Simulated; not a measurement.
**Functionals side by side, with their cost (level): CsSnBr₃ (Pm-3m, 5 atoms in the cell)**

```
CELL_PARAMETERS angstrom
      5.91141     0.00000     0.00000
      0.00000     5.91141     0.00000
      0.00000     0.00000     5.91141
ATOMIC_POSITIONS crystal
  Cs 0.00000 0.00000 0.00000
  Sn 0.50000 0.50000 0.50000
  Br 0.50000 0.00000 0.50000
  Br 0.00000 0.50000 0.50000
  Br 0.50000 0.50000 0.00000
```

Program: an electronic-structure code, default PAW files made with PBE; each row names its functional.

Base settings: basis.ecutwfc = 420 eV; kpoints.mp_grid.grid = 3 3 3; hamiltonian.xc = hse06; hamiltonian.pseudopotentials = {kind: paw} (the program's default PAW files); scf.occupations.method = fixed.

Differences are taken from HSE06, a reference of convenience: it is no measurement, and no ranking of the functionals follows.

Core times come from one kind of shared machine and are given to one figure; runs under 30 s give none.

The starting cell comes from a database of computed structures (which also holds hypothetical and non-ambient phases and stackings), without a prior relaxation at this level. Its lattice was rescaled by a random factor within 2.5 % of one. The program's pressure includes its estimate of the finite-basis (Pulay) stress. A gap is left out here, as mesh or smearing make it unsure.

```csv
level,pressure less reference (GPa),core time / reference (rough)
PBE,0.39,–
PBE0,0.00,1
HSE06,0.00,1
```

Keys are those of the program.
